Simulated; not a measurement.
**(LaScO3)8/(NaTaO3)1 cubic perovskite (001) superlattice on NaTaO3 (LaScO3 and NaTaO3 held in this type, which need not be the stable form; untilted, as the cell's symmetry holds it, where a distortion can lie lower; ending in P4mm with a mean c/a of 1.16, so no longer cubic)**

A (001) superlattice of 8 unit cells of LaScO3 and 1 of NaTaO3 (both in the cubic perovskite type), in-plane lattice that of NaTaO3; the cell holds La8O27Sc8Na1Ta1 (LaScO3 and NaTaO3 held in this type, which need not be the stable form; untilted, as the cell's symmetry holds it, where a distortion can lie lower; ending in P4mm with a mean c/a of 1.16, so no longer cubic).

Calculation: PBE (plane waves to 420 eV, PAW). Spin–orbit coupling is left out; the runs are not spin-polarised. Its k-point mesh 9×9×1, Fermi–Dirac width 0.05 eV.

| Quantity | Value |
|---|---|
| period | 41.39 Å |
| in-plane lattice vector | 3.977 Å |
| strain of bulk LaScO3 held on this lattice, in plane and along the normal | -2.30 %, then +1.16 % (a separate bulk cell; in the superlattice below, the LaScO3 layers ended polar, with cations and oxygens shifted apart along the normal, and stretched far more along it) |

```
CELL_PARAMETERS angstrom
      3.97704     0.00000     0.00000
      0.00000     3.97704     0.00000
      0.00000     0.00000    41.38668
ATOMIC_POSITIONS crystal
  La 0.00000 0.00000 0.00722
  O  0.50000 0.50000 0.99219
  Sc 0.50000 0.50000 0.05499
  O  0.50000 0.00000 0.04116
  O  0.00000 0.50000 0.04116
  La 0.00000 0.00000 0.12098
  O  0.50000 0.50000 0.10259
  Sc 0.50000 0.50000 0.16840
  O  0.50000 0.00000 0.15471
  O  0.00000 0.50000 0.15471
  La 0.00000 0.00000 0.23435
  O  0.50000 0.50000 0.21597
  Sc 0.50000 0.50000 0.28178
  O  0.50000 0.00000 0.26809
  O  0.00000 0.50000 0.26809
  La 0.00000 0.00000 0.34773
  O  0.50000 0.50000 0.32935
  Sc 0.50000 0.50000 0.39516
  O  0.50000 0.00000 0.38146
  O  0.00000 0.50000 0.38146
  La 0.00000 0.00000 0.46110
  O  0.50000 0.50000 0.44272
  Sc 0.50000 0.50000 0.50853
  O  0.50000 0.00000 0.49484
  O  0.00000 0.50000 0.49484
  La 0.00000 0.00000 0.57448
  O  0.50000 0.50000 0.55610
  Sc 0.50000 0.50000 0.62191
  O  0.50000 0.00000 0.60821
  O  0.00000 0.50000 0.60821
  La 0.00000 0.00000 0.68787
  O  0.50000 0.50000 0.66948
  Sc 0.50000 0.50000 0.73531
  O  0.50000 0.00000 0.72161
  O  0.00000 0.50000 0.72161
  La 0.00000 0.00000 0.80107
  O  0.50000 0.50000 0.78287
  Sc 0.50000 0.50000 0.84849
  O  0.50000 0.00000 0.83469
  O  0.00000 0.50000 0.83469
  Na 0.00000 0.00000 0.90356
  O  0.50000 0.50000 0.89649
  Ta 0.50000 0.50000 0.94528
  O  0.50000 0.00000 0.94510
  O  0.00000 0.50000 0.94510
```
